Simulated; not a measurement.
HfB2: transverse stress against strain

HfB2 (AlB2 type, P6/mmm, 9.959 Å³/atom at rest, c along z) under a strain ε along a direction in the basal plane (axis x), the other axes held. PBE in a plane-wave DFT program (PAW, default set), 420 eV, 21×21×17 Γ-centred mesh, Fermi-Dirac smearing 0.10 eV; ions are relaxed within the symmetry of each cell. Stress is positive for a compressed cell.

Here s stands for strain and y for stress zz.

| strain (%) | stress zz (GPa) |
|---|---|
| -1.50 | 1.90 |
| -1.00 | 1.25 |
| -0.50 | 0.61 |
| 0.00 | 0.00 |
| 0.50 | -0.59 |
| 1.00 | -1.17 |
| 1.50 | -1.73 |
| 3.00 | ? |

Task: Using a straight line, estimate the missing y at s = 3.00 from the other rows, showing the fit.

Result: Means: s 0, y 0.039. About the means, the sum of products is -8.4650 and the sum of squares of s is 7.0000; the slope is their ratio. Least squares gives y = 0.039 - 1.2093·s. Residuals (row less fit): 0.047, 0.002, -0.034, -0.039, -0.024, 0.000, 0.045; standard error 0.039 (degrees of freedom: 5). The slope gives the elastic constant C13 = 121 ± 1.5 GPa. At the withheld row, y = 0.039 - 1.2093 × 3.0 = -3.589 GPa. The calculation gives -3.31 GPa, 0.279 GPa above the prediction (5.4 % of the range of y in the table). The row lies outside the fitted rows, so this is an extrapolation. From the scatter of the fitted rows alone, a prediction at this place has a standard error of 0.060 GPa, so the miss is 4.7 times that.

One order more, fitted to all 13 runs of the series, follows each within 0.01, so the miss is the next term of a smooth law. In a metal these values are sensitive to mesh and smearing; energies are taken to zero smearing, stresses follow the free energy. Rows are the converged runs of the series near zero and its far end; series whose fitted rows scatter by over a few per cent of the range, as at a crossing or softening among them, aren't shown in this form. Most that stay on the fit to the last digits aren't either.
